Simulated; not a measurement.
AlP (F-43m): band-edge transport data

Consider the following.

```xyz
2
Lattice="0.0000 2.7393 2.7393 2.7393 0.0000 2.7393 2.7393 2.7393 0.0000" Properties=species:S:1:pos:R:3 pbc="T T T"
Al     0.0000     0.0000     0.0000
P      4.1090     4.1090     4.1090
```

The numbers are results of r2SCAN with spin-orbit coupling, rigid bands (plane waves, PAW), not measurements. How the cell was made: cell and atoms relaxed with r2SCAN.

- band gap = 1.91 eV
- electron conductivity mass (300 K, dilute) = 0.34 mₑ
- hole conductivity mass (300 K, dilute) = 0.69 mₑ
- effective density of states N_c (300 K) = 1.7e19 cm⁻³
- effective density of states N_v (300 K) = 5.8e19 cm⁻³
- density-of-states mass, electrons = 0.77 mₑ
- density-of-states mass, holes = 1.75 mₑ
- Seebeck coefficient, n-type 1e19 cm⁻³, 300 K = -264 μV/K
- best n-type power factor at 300 K for τ = 10 fs (best axis; densities from 1e16 to 1e21 cm⁻³ tried, whether or not they can be reached) = 7.9 μW/(cm·K²) at 1e20 cm⁻³
- Seebeck coefficient, p-type 1e19 cm⁻³, 300 K = 397 μV/K
- best p-type power factor at 300 K for τ = 10 fs (best axis; densities from 1e16 to 1e21 cm⁻³ tried, whether or not they can be reached) = 22 μW/(cm·K²) at 3e20 cm⁻³

Rigid bands; masses and Seebeck coefficients take one relaxation time τ for all states and one kind of carrier; polarons and phonon drag are left out.
